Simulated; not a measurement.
A periodic model of liquid or glassy (it is in mid-quench) C200: The frame is taken from the quench, at a set temperature of 2025 K (mean kinetic temperature of the ramp that ends there 2898 K), run with the CHGNet potential and a short-range wall. The volume is set by the preparation, not predicted. It is a model cell: composition and starting density were chosen by hand, and all elements were melted together. Levels lie close to the Fermi energy in this frame, and no moments were tried. The stretch lasted under a few ps.

```
CELL_PARAMETERS angstrom
     11.86928     0.00000     0.00000
      0.00000    11.86928     0.00000
      0.00000     0.00000    11.86928
ATOMIC_POSITIONS crystal
  C  0.20452 0.19072 0.57269
  C  0.16188 0.42987 0.42918
  C  0.71997 0.15087 0.13876
  C  0.60352 0.97029 0.41443
  C  0.90101 0.65477 0.37926
  C  0.61840 0.18425 0.16001
  C  0.53302 0.15375 0.07034
  C  0.53343 0.08218 0.74637
  C  0.04735 0.90923 0.78121
  C  0.08535 0.62221 0.98741
  C  0.15960 0.58480 0.30084
  C  0.71737 0.61184 0.29416
  C  0.35581 0.77192 0.06333
  C  0.54628 0.45568 0.80576
  C  0.41897 0.71687 0.17380
  C  0.55391 0.87474 0.41846
  C  0.95103 0.92293 0.49066
  C  0.01716 0.35690 0.35370
  C  0.59020 0.33060 0.38947
  C  0.79696 0.19685 0.66878
  C  0.96784 0.43405 0.28222
  C  0.47215 0.75691 0.28569
  C  0.32320 0.93795 0.58386
  C  0.85490 0.25363 0.85517
  C  0.58515 0.63711 0.66260
  C  0.91402 0.82902 0.11519
  C  0.84875 0.80637 0.01290
  C  0.92125 0.06465 0.76403
  C  0.87371 0.53399 0.93922
  C  0.52527 0.33124 0.96749
  C  0.56719 0.06849 0.50023
  C  0.90797 0.61934 0.48071
  C  0.36146 0.88603 0.04563
  C  0.43806 0.71408 0.86145
  C  0.66357 0.71232 0.65362
  C  0.32314 0.87846 0.70641
  C  0.75775 0.58697 0.92243
  C  0.92281 0.47525 0.86300
  C  0.47958 0.82676 0.82459
  C  0.07207 0.06880 0.20455
  C  0.58619 0.78821 0.49885
  C  0.78623 0.83870 0.55266
  C  0.55485 0.34537 0.59950
  C  0.97206 0.25453 0.41418
  C  0.46390 0.50181 0.52135
  C  0.68010 0.54539 0.00178
  C  0.46810 0.23816 0.00863
  C  0.03420 0.19104 0.48517
  C  0.11712 0.87163 0.32684
  C  0.77443 0.06280 0.54094
  C  0.34750 0.04459 0.55491
  C  0.86628 0.73201 0.72550
  C  0.12546 0.30682 0.73239
  C  0.95977 0.56120 0.12918
  C  0.43554 0.33170 0.25264
  C  0.43767 0.21430 0.25187
  C  0.65681 0.10280 0.56239
  C  0.38915 0.03028 0.32331
  C  0.96029 0.00006 0.97264
  C  0.34091 0.41560 0.64748
  C  0.14418 0.17903 0.46110
  C  0.51260 0.53110 0.21882
  C  0.62733 0.32225 0.89032
  C  0.81953 0.31278 0.61265
  C  0.66287 0.17675 0.66905
  C  0.86731 0.20100 0.39682
  C  0.01587 0.99462 0.56656
  C  0.58173 0.34846 0.78840
  C  0.92935 0.57452 0.56623
  C  0.75079 0.68374 0.73776
  C  0.81800 0.14104 0.77973
  C  0.96391 0.97119 0.84172
  C  0.17915 0.05566 0.26536
  C  0.45870 0.40580 0.59929
  C  0.45225 0.94077 0.23989
  C  0.46204 0.48336 0.41172
  C  0.45693 0.57029 0.32769
  C  0.73796 0.30776 0.93887
  C  0.12696 0.23901 0.09759
  C  0.14990 0.18642 0.00033
  C  0.97521 0.84945 0.38315
  C  0.22295 0.68111 0.27841
  C  0.77779 0.82599 0.33300
  C  0.45602 0.96909 0.11791
  C  0.46256 0.42418 0.17814
  C  0.27638 0.97221 0.40039
  C  0.77456 0.00693 0.29321
  C  0.72752 0.81958 0.04844
  C  0.12334 0.58515 0.88248
  C  0.27698 0.69701 0.17342
  C  0.91193 0.75300 0.19649
  C  0.31113 0.32395 0.08536
  C  0.23971 0.15254 0.28411
  C  0.14307 0.40285 0.54321
  C  0.65567 0.40908 0.31549
  C  0.35691 0.14970 0.29504
  C  0.26052 0.18160 0.96943
  C  0.46767 0.00873 0.58332
  C  0.81289 0.36940 0.01129
  C  0.19050 0.76479 0.34316
  C  0.51437 0.56556 0.75093
  C  0.91091 0.28375 0.03705
  C  0.85305 0.46652 0.30649
  C  0.53578 0.04003 0.05049
  C  0.65161 0.80292 0.94446
  C  0.91542 0.63256 0.20505
  C  0.58038 0.27584 0.68578
  C  0.31172 0.14441 0.60981
  C  0.72565 0.45679 0.04870
  C  0.98537 0.91599 0.09615
  C  0.89068 0.39668 0.68490
  C  0.81278 0.96159 0.49872
  C  0.13677 0.35820 0.32608
  C  0.43467 0.16467 0.75568
  C  0.78599 0.30217 0.42041
  C  0.48136 0.85545 0.31903
  C  0.94748 0.72544 0.82247
  C  0.18105 0.22106 0.35126
  C  0.83970 0.58274 0.29799
  C  0.88409 0.68492 0.93280
  C  0.18868 0.56933 0.59451
  C  0.04948 0.20474 0.90862
  C  0.95371 0.61299 0.99663
  C  0.54112 0.16818 0.26869
  C  0.73364 0.92243 0.09612
  C  0.17183 0.61298 0.49256
  C  0.93569 0.20240 0.94019
  C  0.30103 0.31320 0.66762
  C  0.49808 0.62952 0.14537
  C  0.54151 0.04559 0.31742
  C  0.34183 0.24505 0.00547
  C  0.20427 0.31142 0.13510
  C  0.96564 0.50367 0.63875
  C  0.89590 0.78201 0.33137
  C  0.99108 0.99744 0.19138
  C  0.20090 0.29658 0.62771
  C  0.69417 0.76859 0.54862
  C  0.41719 0.63899 0.78016
  C  0.53405 0.60201 0.55755
  C  0.59449 0.69847 0.94066
  C  0.81498 0.13610 0.30271
  C  0.56014 0.88501 0.90809
  C  0.12956 0.50539 0.19463
  C  0.38373 0.70037 0.97228
  C  0.87875 0.37643 0.79039
  C  0.70846 0.66441 0.85233
  C  0.56280 0.00817 0.94195
  C  0.35252 0.59809 0.99938
  C  0.59410 0.63457 0.05964
  C  0.50169 0.65929 0.35701
  C  0.26263 0.62180 0.08612
  C  0.27320 0.53650 0.66113
  C  0.31138 0.96524 0.97227
  C  0.08837 0.47122 0.64492
  C  0.86114 0.13580 0.57372
  C  0.76591 0.40700 0.35555
  C  0.04792 0.79109 0.80064
  C  0.16018 0.76347 0.81240
  C  0.06017 0.47944 0.83988
  C  0.00356 0.12096 0.72435
  C  0.47215 0.36761 0.38335
  C  0.86655 0.79502 0.62313
  C  0.15258 0.55216 0.40475
  C  0.02928 0.18981 0.16370
  C  0.48528 0.45689 0.92741
  C  0.21033 0.73621 0.44982
  C  0.98821 0.11101 0.57606
  C  0.73220 0.10698 0.85850
  C  0.01114 0.47013 0.17448
  C  0.43239 0.89113 0.77176
  C  0.15392 0.97668 0.34834
  C  0.53064 0.67083 0.46653
  C  0.64723 0.52401 0.25541
  C  0.82745 0.16730 0.19337
  C  0.72168 0.71771 0.33497
  C  0.22190 0.83344 0.73098
  C  0.70864 0.04208 0.05542
  C  0.63368 0.33235 0.51019
  C  0.39917 0.50263 0.00290
  C  0.78357 0.06785 0.96005
  C  0.15358 0.58529 0.07706
  C  0.74267 0.32060 0.52368
  C  0.10829 0.42059 0.74964
  C  0.48127 0.98816 0.69719
  C  0.21843 0.93548 0.52206
  C  0.06568 0.20502 0.79515
  C  0.89686 0.09228 0.99413
  C  0.12058 0.96415 0.60614
  C  0.38686 0.43431 0.08988
  C  0.18079 0.40841 0.23155
  C  0.75456 0.92702 0.39202
  C  0.75933 0.95960 0.20577
  C  0.31017 0.59075 0.77209
  C  0.37152 0.21035 0.67198
  C  0.92259 0.19892 0.12472
  C  0.12975 0.92205 0.70930
  C  0.61764 0.06019 0.84129
  C  0.21322 0.64689 0.84341
  C  0.22734 0.81628 0.52327
  C  0.30361 0.06305 0.92273
```

Method: PBE, scalar-relativistic without spin-orbit coupling (plane waves to 420 eV, PAW). Sampling: one k-point at (1/4, 1/4, 1/4); Fermi-Dirac width 0.1 eV; no spin polarisation. One k-point is coarse where levels lie close to the Fermi energy, as here: forces can move by some tenths of an eV/Å on a denser mesh.

**Question.** What static pressure (without the ions' kinetic part) does the frame have on this sampling and cutoff?

**Answer.** 12.60 GPa

**Question.** Predict the force on each atom.

**Answer.** 
| atom | Fx | Fy | Fz |
|---|---|---|---|
| C1 | 2.67 | -2.49 | -2.67 |
| C2 | -2.36 | 0.45 | 1.92 |
| C3 | 2.44 | -3.43 | -2.05 |
| C4 | 2.74 | 9.95 | -1.74 |
| C5 | -0.93 | 2.29 | -2.03 |
| C6 | -5.76 | 0.21 | 2.45 |
| C7 | -0.26 | 3.84 | 0.53 |
| C8 | 0.97 | 1.18 | 2.75 |
| C9 | -4.64 | -2.56 | 4.04 |
| C10 | -3.23 | -2.53 | 1.56 |
| C11 | 0.34 | 0.08 | -6.52 |
| C12 | -0.21 | 0.60 | -0.84 |
| C13 | 3.21 | 2.82 | 2.01 |
| C14 | -5.51 | 6.89 | 1.67 |
| C15 | -1.04 | 1.67 | 0.21 |
| C16 | -3.67 | -7.50 | 1.01 |
| C17 | -0.65 | 0.72 | -2.22 |
| C18 | -0.93 | -2.68 | -0.69 |
| C19 | -1.64 | 1.92 | 0.50 |
| C20 | -2.01 | 1.44 | -0.46 |
| C21 | -3.93 | -1.36 | 0.13 |
| C22 | -1.52 | -8.10 | -3.34 |
| C23 | -0.72 | -3.57 | 5.63 |
| C24 | -2.46 | 1.58 | -1.50 |
| C25 | -7.23 | -6.61 | -1.27 |
| C26 | 1.30 | -1.20 | -4.65 |
| C27 | -2.96 | -4.08 | 0.58 |
| C28 | -5.10 | -4.65 | 6.00 |
| C29 | -1.28 | 2.46 | 0.16 |
| C30 | 0.27 | 3.75 | -1.83 |
| C31 | -0.15 | -4.96 | 1.88 |
| C32 | -0.57 | 3.54 | -3.64 |
| C33 | 1.73 | 5.78 | 0.02 |
| C34 | 2.93 | 5.07 | 5.42 |
| C35 | 6.71 | 0.33 | 1.13 |
| C36 | 3.01 | 1.03 | -1.90 |
| C37 | 1.74 | -0.15 | 1.16 |
| C38 | 6.87 | -6.22 | -5.44 |
| C39 | 10.06 | -10.16 | 15.04 |
| C40 | 0.79 | 4.75 | 0.02 |
| C41 | -1.52 | -1.40 | -5.63 |
| C42 | 1.44 | 0.70 | 3.15 |
| C43 | -1.00 | -1.10 | -1.99 |
| C44 | -1.26 | 2.43 | -1.88 |
| C45 | 2.97 | 2.19 | 4.44 |
| C46 | -1.01 | 1.84 | 4.87 |
| C47 | 0.81 | -1.00 | -0.12 |
| C48 | 1.09 | -1.66 | 2.02 |
| C49 | -4.21 | -4.00 | 1.21 |
| C50 | -0.65 | 1.45 | 1.08 |
| C51 | 4.87 | 3.71 | 1.85 |
| C52 | -0.83 | 0.05 | 0.70 |
| C53 | -0.67 | -2.07 | 1.24 |
| C54 | -3.00 | 3.39 | -3.74 |
| C55 | 1.77 | 4.74 | 3.12 |
| C56 | -0.05 | 0.95 | 0.92 |
| C57 | 2.73 | 1.10 | 2.16 |
| C58 | 0.80 | -0.43 | 0.33 |
| C59 | 2.17 | -6.92 | -1.21 |
| C60 | 4.01 | 2.78 | 0.58 |
| C61 | 1.91 | 1.05 | 1.80 |
| C62 | 1.36 | 1.39 | 0.72 |
| C63 | 2.99 | -2.10 | 6.64 |
| C64 | 1.69 | 0.15 | 4.91 |
| C65 | -1.24 | -0.04 | -4.42 |
| C66 | -3.56 | 2.34 | -0.73 |
| C67 | -1.74 | -1.80 | -3.98 |
| C68 | 1.59 | -3.39 | -4.40 |
| C69 | 0.42 | -2.51 | 4.20 |
| C70 | -0.72 | 3.31 | 1.82 |
| C71 | 2.57 | 2.74 | 0.53 |
| C72 | -0.48 | 3.63 | 1.51 |
| C73 | -5.54 | -0.75 | -1.43 |
| C74 | -2.99 | 3.62 | -0.71 |
| C75 | 1.02 | 6.52 | 0.72 |
| C76 | -2.93 | -0.68 | -2.72 |
| C77 | -0.89 | -11.99 | -1.97 |
| C78 | 1.63 | -0.90 | -4.27 |
| C79 | -2.91 | -0.42 | 3.39 |
| C80 | -4.41 | 0.54 | -5.77 |
| C81 | 5.10 | 4.88 | 3.30 |
| C82 | -0.87 | 0.04 | -4.84 |
| C83 | -1.97 | -5.20 | -0.22 |
| C84 | -0.90 | -3.61 | 0.05 |
| C85 | -2.54 | -0.47 | 0.61 |
| C86 | -1.76 | 0.94 | 1.21 |
| C87 | 2.12 | 7.80 | 11.45 |
| C88 | 2.37 | -1.66 | -6.55 |
| C89 | -1.46 | -3.19 | -1.76 |
| C90 | 3.84 | -2.30 | -1.44 |
| C91 | 0.16 | -3.12 | 5.50 |
| C92 | -0.53 | 3.63 | -0.43 |
| C93 | 2.89 | 1.35 | -0.70 |
| C94 | 0.60 | -0.47 | 2.34 |
| C95 | 1.64 | 2.60 | 1.12 |
| C96 | -1.87 | -3.97 | -0.94 |
| C97 | 1.14 | -6.96 | -3.99 |
| C98 | -1.01 | 1.95 | -3.91 |
| C99 | -4.24 | -1.15 | 2.45 |
| C100 | -1.85 | 5.26 | -0.10 |
| C101 | 3.50 | 0.11 | -0.86 |
| C102 | -1.05 | 1.77 | 0.08 |
| C103 | 1.69 | -1.73 | 0.71 |
| C104 | -2.72 | -2.85 | 0.15 |
| C105 | -3.68 | 4.11 | 1.90 |
| C106 | -2.91 | 2.15 | -0.97 |
| C107 | 3.20 | 0.21 | 4.69 |
| C108 | -5.79 | -4.53 | -7.69 |
| C109 | 3.04 | -4.89 | 2.96 |
| C110 | -0.85 | 6.26 | 0.87 |
| C111 | -0.95 | 0.38 | -7.19 |
| C112 | 1.03 | -7.08 | -2.32 |
| C113 | 3.19 | -4.02 | 4.96 |
| C114 | 4.88 | -0.29 | 0.70 |
| C115 | 4.27 | -0.40 | -3.76 |
| C116 | 1.73 | 4.37 | 1.81 |
| C117 | -3.36 | 0.08 | -1.94 |
| C118 | -1.94 | 4.32 | 2.31 |
| C119 | 0.58 | 1.75 | -1.24 |
| C120 | 2.00 | 6.27 | 0.35 |
| C121 | -3.00 | -2.16 | 2.07 |
| C122 | 4.42 | -1.43 | 3.16 |
| C123 | 3.44 | -3.01 | 5.27 |
| C124 | 5.22 | -2.09 | -1.06 |
| C125 | -1.62 | 6.85 | 6.13 |
| C126 | 3.09 | 6.85 | 0.70 |
| C127 | -2.17 | 3.65 | 0.78 |
| C128 | 7.52 | 1.56 | 3.20 |
| C129 | 4.76 | -1.33 | -4.58 |
| C130 | -2.56 | -0.28 | -0.01 |
| C131 | 3.77 | 2.01 | 1.88 |
| C132 | 2.40 | 4.91 | 2.93 |
| C133 | 0.51 | -4.69 | 2.39 |
| C134 | 0.69 | -2.21 | -2.62 |
| C135 | 0.67 | -4.78 | -2.92 |
| C136 | -11.18 | 0.01 | -2.97 |
| C137 | -4.10 | 1.79 | 2.18 |
| C138 | 0.08 | -6.63 | -1.52 |
| C139 | -2.81 | -2.14 | -1.11 |
| C140 | 0.85 | -1.72 | -0.01 |
| C141 | 1.18 | -2.73 | 1.49 |
| C142 | 2.71 | -1.70 | 0.04 |
| C143 | 0.38 | 4.77 | -1.25 |
| C144 | 0.34 | 2.82 | -4.75 |
| C145 | 1.19 | -1.07 | 6.35 |
| C146 | -1.86 | -0.75 | -1.99 |
| C147 | 0.90 | -2.57 | -3.61 |
| C148 | -5.46 | 3.38 | 2.95 |
| C149 | -1.49 | -0.63 | -3.77 |
| C150 | -0.02 | 10.31 | 2.27 |
| C151 | 0.93 | -2.08 | -0.59 |
| C152 | 5.66 | -2.00 | 4.20 |
| C153 | 0.24 | 1.38 | -0.48 |
| C154 | -0.10 | 2.27 | -4.70 |
| C155 | -1.71 | -0.66 | 0.19 |
| C156 | 2.44 | -3.77 | -0.94 |
| C157 | -1.12 | -0.75 | 3.53 |
| C158 | 5.36 | -3.75 | -1.07 |
| C159 | -2.35 | 3.33 | 2.83 |
| C160 | 7.11 | 7.01 | -3.94 |
| C161 | -0.83 | -1.56 | -4.68 |
| C162 | 1.48 | 0.90 | 1.17 |
| C163 | -1.81 | -6.77 | 0.91 |
| C164 | 4.49 | -1.84 | 0.64 |
| C165 | 0.28 | -4.67 | 0.02 |
| C166 | -1.63 | -4.55 | 5.67 |
| C167 | -3.10 | 4.00 | 2.14 |
| C168 | -2.57 | -4.15 | 0.15 |
| C169 | -0.09 | -0.74 | 2.20 |
| C170 | -11.82 | 13.26 | -17.55 |
| C171 | 6.95 | 1.12 | -1.02 |
| C172 | 3.05 | 6.80 | 2.88 |
| C173 | -4.66 | -3.36 | 0.50 |
| C174 | -1.04 | 0.65 | -1.01 |
| C175 | -2.07 | 2.72 | -0.89 |
| C176 | -2.66 | 0.62 | 1.60 |
| C177 | 1.80 | -1.36 | -0.87 |
| C178 | -3.77 | 0.88 | -1.99 |
| C179 | 5.14 | -4.27 | -7.41 |
| C180 | -1.78 | 1.22 | 0.49 |
| C181 | -1.20 | -1.45 | 1.17 |
| C182 | 1.14 | 0.62 | 1.57 |
| C183 | 0.19 | -2.70 | 1.15 |
| C184 | 0.80 | -0.37 | 1.73 |
| C185 | 0.97 | -3.70 | 0.65 |
| C186 | 1.89 | 0.33 | -5.98 |
| C187 | -2.26 | 3.31 | -1.18 |
| C188 | 2.10 | 0.76 | -1.93 |
| C189 | -2.04 | -6.86 | 5.14 |
| C190 | 2.67 | -5.44 | -5.30 |
| C191 | -1.89 | 6.05 | -0.95 |
| C192 | -1.35 | -8.42 | -10.85 |
| C193 | -2.97 | 1.62 | -2.29 |
| C194 | 0.53 | 2.82 | 3.95 |
| C195 | -2.59 | 1.83 | 1.71 |
| C196 | 4.32 | 0.68 | -3.43 |
| C197 | 0.12 | 2.05 | 2.19 |
| C198 | 0.18 | 1.65 | -3.69 |
| C199 | -1.11 | 0.80 | 0.21 |
| C200 | -1.16 | -0.39 | 1.88 |
(forces in eV/Å)
